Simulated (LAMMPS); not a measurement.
Simulation of a melt made from CdSe (zinc blende), 216 atoms, at 1200 K and 0 GPa, brought to that temperature within a few picoseconds.

All values are model results, not measurements: classical MD, pair style bop, file CdTeSe.bop.table (LAMMPS).

Q: Estimate the first peak of g(r), Cd-Se, the density for this model.

A: first peak of g(r), Cd-Se: 2.69 Å, height 6.2; density: 5.53 ± 0.01 g/cm³.

Caution: enthalpy drifts during the constant-pressure average: a transition or slow ageing; fluctuation values are void.
